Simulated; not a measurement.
## MgO2H2 (P-3m1, No. 164): properties by level of theory

```tsv
level (code)	equilibrium lattice constant a (Å)	c axis length (Å)	cohesive energy (eV/atom)	band gap (eV)
LDA	3.099	4.442	4.88	4.67
revPBE	3.226	5.679	3.96	3.59
PBE-D3(BJ)	3.159	4.610	4.30	4.51
PBEsol-D3(BJ)	3.125	4.481	4.52	4.59
r²SCAN	3.144	4.677	4.28	5.19
```

Computed values are for a static lattice.  Each level is taken at its own relaxed cell. Under revPBE, run without a dispersion correction, the layers are hardly bound and the energy is almost flat along c: its c axis is only where the relaxation stopped, not a well-defined minimum, and its band gap belongs to that stretched cell. Cutoffs differ between the levels. The program's density-functional and Hartree–Fock values are scalar-relativistic unless marked +SOC, with PAW data made under PBE.

The program's density-functional and Hartree–Fock values are scalar-relativistic unless marked +SOC, with PAW data made under PBE.

Free atoms are spin-polarised, in the lowest state found; at levels without +SOC their spin–orbit coupling is left out.

Computed values are for the static lattice.

The program is an electronic-structure code.
